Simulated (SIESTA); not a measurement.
Input and output of a self-consistent single point for Cs2KScI6 (Fm-3m, 10 atoms in the cell) (SIESTA).

Method of the run: LDA PW92, numerical atomic orbitals TZP, PseudoDojo LDA standard norm-conserving potentials (rewritten from UPF to PSML) run with SIESTA.

```
Cs2KScI6
1.0
    0.00000     6.29380     6.29380
    6.29380     0.00000     6.29380
    6.29380     6.29380     0.00000
K Cs Sc I
1 2 1 6
Direct
  0.50000   0.50000   0.50000
  0.75000   0.75000   0.75000
  0.25000   0.25000   0.25000
  0.00000   0.00000   0.00000
  0.76997   0.23003   0.23003
  0.23003   0.76997   0.76997
  0.23003   0.76997   0.23003
  0.76997   0.23003   0.76997
  0.23003   0.23003   0.76997
  0.76997   0.76997   0.23003
```

Reference input (self-consistent single point, DFT, LDA PW92, numerical atomic orbitals TZP, PseudoDojo LDA standard norm-conserving potentials (rewritten from UPF to PSML)): XC.functional = LDA; XC.authors = PW92; potentials = PseudoDojo LDA standard; PAO.BasisSize = TZP; PAO.EnergyShift = 0.01 Ry; MeshCutoff = 300 Ry; kgrid.MonkhorstPack = 3 3 3; OccupationFunction = MP; OccupationMPOrder = 0; ElectronicTemperature = 20 meV; MaxSCFIterations = 150; SCF.Mixer.Method = Pulay. This run's input differs from it in these lines:

```diff
@@ -38,5 +38,5 @@
 %block kgrid.MonkhorstPack
-    3   0   0  0.0
-    0   3   0  0.0
-    0   0   3  0.0
+    2   0   0  0.5
+    0   2   0  0.5
+    0   0   2  0.5
 %endblock kgrid.MonkhorstPack
```

Output (repeated stretches shortened):

```
        iscf     Eharris(eV)        E_KS(eV)     FreeEng(eV)     dDmax    Ef(eV) dHmax(eV)
   scf:    1    -5545.371211    -5536.154885    -5536.154885  1.593781 -3.841429  9.286796
   scf:    2    -5538.436080    -5537.968477    -5537.968477  0.078792 -5.477322  2.177496
   scf:    3    -5538.353154    -5538.186006    -5538.186006  0.031482 -4.257364  1.156121
   scf:    4    -5538.317585    -5538.269358    -5538.269358  0.039107 -4.560991  0.405934
   scf:    5    -5538.210330    -5538.259138    -5538.259138  0.019695 -4.431237  0.931177
   [... 3 lines left out ...]
   scf:    9    -5538.282366    -5538.282377    -5538.282377  0.000437 -4.560698  0.009026
   scf:   10    -5538.282378    -5538.282379    -5538.282379  0.000100 -4.559128  0.002206
   scf:   11    -5538.282379    -5538.282379    -5538.282379  0.000025 -4.559561  0.000866
   scf:   12    -5538.282379    -5538.282379    -5538.282379  0.000006 -4.559455  0.000143
SCF Convergence by DM+H criterion
max |DM_out - DM_in|         :     0.0000063681
max |H_out - H_in|      (eV) :     0.0001433524
SCF cycle converged after 12 iterations

Using DM_out to compute the final energy and forces

siesta: E_KS(eV) =            -5538.2824

siesta: E_KS - E_eggbox =     -5538.2824

siesta: Atomic forces (eV/Ang):
     1    0.000000    0.000000    0.000000
     2    0.006658    0.006658    0.006658
     3   -0.006657   -0.006657   -0.006657
     4    0.000000    0.000000    0.000000
     5   -0.280667   -0.002839   -0.002839
     6    0.280667    0.002839    0.002839
     7   -0.002839   -0.280667   -0.002839
     8    0.002839    0.280667    0.002839
     9   -0.002839   -0.002839   -0.280667
    10    0.002839    0.002839    0.280667
   Tot   -0.000000   -0.000000   -0.000000
   Max    0.280667
   [... lines left out ...]
siesta: FreeEng =     -5538.282379
   [... lines left out ...]
siesta:     0.016077    0.000143    0.000143
siesta:     0.000143    0.016077    0.000143
siesta:     0.000143    0.000143    0.016077

siesta: Cell volume =        498.620173 Ang**3

siesta: Pressure (static):
siesta:                Solid            Molecule  Units
siesta:          -0.00017511         -0.00021769  Ry/Bohr**3
siesta:          -0.01607743         -0.01998715  eV/Ang**3
siesta:         -25.75887724        -32.02294554  kBar
```

The run converged in 12 iterations. Against the reference run the free energy is nearly the same (within 1 meV/atom), the pressure moves little (-2.57 to -2.58 GPa), the largest force moves little (0.280 to 0.281 eV/Å) and the gap on the mesh goes from 2.155 to 2.240 eV. The half-shifted mesh breaks the cubic symmetry of this primitive cell: the small forces on the Cs atoms (0.0067 eV/Å along each axis) and the off-diagonal stress are artefacts of it, and both are zero in the reference run.

The starting cell comes from a database of computed structures (which also holds hypothetical and non-ambient phases and stackings), without a prior relaxation at this level. Spin-orbit coupling is off. Values carry the incompleteness of an atom-centred basis. The basis of the alkali or alkaline-earth atoms may lack their empty d shell, which can raise the gap. Another mesh or the band path of this cell gives a smaller gap, so this value is not converged in the mesh.

Cost on one core of a shared machine: roughly 60 s.
